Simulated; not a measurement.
The reference is SnSe2 in the CdI2 type structure (space group P-3m1, No. 164; a = 3.794 Å, c = 5.744 Å; layered, stacked along the Cartesian z axis). Axes: x lies along a and z along c of the hexagonal cell.

Structures relaxed with PBEsol-D3(BJ) (PAW; 420 eV plane waves; no SOC).

Base:

Simulated powder pattern, Cu Kα1, λ = 1.54056 Å (kinematic, ideal powder, no thermal factors, no anomalous dispersion; the 8 strongest lines at most, above 2 %, up to 2θ = 90°):

```csv
2θ (°),I/Imax (%),hkl
15.41,22,(001)
31.34,100,(011)
41.74,50,(102)
47.92,32,(110)
58.38,16,(201)
65.39,13,(022)
78.79,14,(121)
85.03,13,(212)
```

Now apply this change: tensile biaxial strain of 1.50 % in the plane normal to [001], as in epitaxy on a mismatched substrate; the out-of-plane cell vector and the atoms relax.

Predict the new powder pattern.


Simulated powder pattern, Cu Kα1, λ = 1.54056 Å (kinematic, ideal powder, no thermal factors, no anomalous dispersion; the 8 strongest lines at most, above 2 %, up to 2θ = 90°):

```
2θ (°)  d (Å)  I/Imax (%)    hkl
------  -----  ----------  -----
15.77   5.616          19  (001)
31.17   2.867         100  (011)
42.03   2.148          48  (102)
47.17   1.925          33  (110)
57.62   1.598          17  (201)
65.00   1.434          13  (022)
77.56   1.230          14  (121)
84.12   1.150          13  (212)
```

The indices refer to the base's conventional cell; one index is shown for lines that coincide.

Stability against distortions was not tested. The final runs are not spin-polarised.
